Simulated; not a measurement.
# Response to strain in Pt

The parent structure is Pt in the fcc (Cu type) structure (space group Fm-3m, No. 225; a = 3.9719 Å; relaxed with 0.1 eV smearing). Axes: x, y, z lie along the cube axes.

Strains are applied to the cell and any free atomic positions relax; under biaxial strain the out-of-plane vector relaxes too.

Levels (PAW, earlier PAW set): PBE (420 eV, without spin-orbit coupling); r2SCAN (500 eV, without spin-orbit coupling).

The base cell above is that of PBE; each level relaxes its own structures.

Notes on the quantities. energy relative to the base: free energy F.

```csv
case,"energy relative to the base, PBE","energy relative to the base, r2SCAN"
"biaxial strain −4.01 %, plane normal [001], relaxed out of plane",+44 meV/atom,+46 meV/atom
"biaxial strain +2.39 %, plane normal [110], relaxed out of plane",+18 meV/atom,+18 meV/atom
"biaxial strain −2.24 %, plane normal [111], relaxed out of plane",+17 meV/atom,+17 meV/atom
"biaxial strain +4.86 %, plane normal [111], relaxed out of plane",+59 meV/atom,+59 meV/atom
isotropic strain −5.98 %,+0.510 eV/atom,+0.545 eV/atom
isotropic strain −0.53 %,+3.1 meV/atom,+3.3 meV/atom
isotropic strain +1.23 %,+16 meV/atom,+17 meV/atom
uniaxial strain ε_xx = +1.04 %,+1.6 meV/atom,+1.7 meV/atom
uniaxial strain ε_yy = −0.41 %,+0.3 meV/atom,+0.3 meV/atom
uniaxial strain ε_yy = +5.45 %,+40 meV/atom,+42 meV/atom
uniaxial strain ε_zz = +4.75 %,+31 meV/atom,+32 meV/atom
"strain tensor (xx, yy, zz, yz, xz, xy) = (+2.25, −0.84, +1.92, +1.08, +0.16, +0.94) %",+17 meV/atom,+18 meV/atom
```

The two levels differ by at most about 35 meV/atom. Near ties aside, they put the cases in the same order.

A biaxial case was relaxed in a doubled cell and then solved in the primitive one. Stability against distortions was not tested. The final runs are not spin-polarised. Pt lies near a magnetic instability that expansion can trigger; it was not tested.
